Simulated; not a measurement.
InPd, response to strain

Base system: InPd in the CsCl type structure (space group Pm-3m, No. 221; a = 3.306 Å; relaxed with 0.1 eV smearing). Axes: x, y, z lie along the cube axes.

Strains are applied to the cell and any free atomic positions relax.

All numbers come from PBE, without spin-orbit coupling.

Notes on the quantities. energy relative to the base: free energy F; pressure: mean of the normal stresses, compression positive.

| variant | energy relative to the base | pressure | volume per atom |
|---|---|---|---|
| base | 0 meV/atom | 0.0 GPa | 18.07 Å³ |
| uniaxial strain ε_zz = −2.50 % | +4.8 meV/atom | 3.0 GPa | 17.62 Å³ |
| uniaxial strain ε_zz = −2.00 % | +3.0 meV/atom | 2.4 GPa | 17.71 Å³ |
| uniaxial strain ε_zz = −1.00 % | +0.7 meV/atom | 1.1 GPa | 17.89 Å³ |
| uniaxial strain ε_zz = −0.50 % | +0.2 meV/atom | 0.6 GPa | 17.98 Å³ |
| uniaxial strain ε_zz = +1.00 % | +0.7 meV/atom | -1.1 GPa | 18.25 Å³ |
| uniaxial strain ε_zz = +1.50 % | +1.5 meV/atom | -1.6 GPa | 18.34 Å³ |
| uniaxial strain ε_zz = +2.00 % | +2.7 meV/atom | -2.1 GPa | 18.43 Å³ |
| uniaxial strain ε_zz = +2.50 % | +4.2 meV/atom | -2.5 GPa | 18.52 Å³ |
| uniaxial strain ε_zz = +3.00 % | +6.0 meV/atom | -3.0 GPa | 18.61 Å³ |

Whether these cells are dynamically stable was not tested. All final runs are without spin polarisation.
